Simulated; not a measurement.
Computed with PBE-D3(BJ)/PAW, no SOC.

One of the cells below gave these results:

| Item | Result |
|---|---|
| Pressure (mean of the normal stresses) | 0.01 GPa |
| Band gap | 0.30 eV |
| Gap character | indirect, D → Γ |
| Smallest direct gap | 0.35 eV |
| Electron mass (principal values) | 0.098, 0.22, 0.23 mₑ (at Γ) |

Cell A:

```yaml
crystal:
  lattice:
    - [3.40469, 0.00000, 0.00000]
    - [-1.70234, 2.94854, 0.02152]
    - [0.00000, 0.03277, 4.48855]
  atoms:
    - { symbol: Pb, position: [0.00000, 0.00000, 0.00000] }
    - { symbol: O, position: [0.33107, 0.66214, 0.23581] }
    - { symbol: O, position: [0.66893, 0.33786, 0.76419] }
```

Cell B:

```yaml
crystal:
  lattice:
    - [3.57322, 0.00000, 0.00000]
    - [1.78661, 3.09450, 0.00000]
    - [0.00000, 0.00000, 4.24364]
  atoms:
    - { symbol: Pb, position: [0.00000, 0.00000, 0.00000] }
    - { symbol: O, position: [0.33333, 0.33333, 0.23174] }
    - { symbol: O, position: [0.66667, 0.66667, 0.76826] }
```

Cell C:

```yaml
crystal:
  lattice:
    - [3.40469, 0.00000, 0.00000]
    - [-1.70234, 2.94854, 0.00000]
    - [0.00000, 0.00000, 4.22687]
  atoms:
    - { symbol: Pb, position: [0.00000, 0.00000, 0.00000] }
    - { symbol: O, position: [0.33333, 0.66667, 0.24798] }
    - { symbol: O, position: [0.66667, 0.33333, 0.75202] }
```

Q: Which cell is it?

A: Cell A, which is hypothetical CdI2 type PbO2 after the change tensor shear ε_yz = +0.73 %. The others: cell B has pressure -7.2 GPa and band gap zero; cell C has pressure 1.81 GPa and band gap under 0.05 eV.

A case with no gap was solved on a k-mesh chosen for an insulator, which is coarse for it. With Pb present, leaving out spin-orbit coupling can change the band edges. The change is an imposed strain. Masses are band curvatures over ±0.01 Å⁻¹ around the edge. Relaxations started from symmetric cells, and stability against distortions was not tested. Competing phases were not computed, and the real material may leave this structure well within this range. The final runs are not spin-polarised. Whether a small gap is open or closed can change with the level of theory. k-point labels follow each cell's own Brillouin zone.
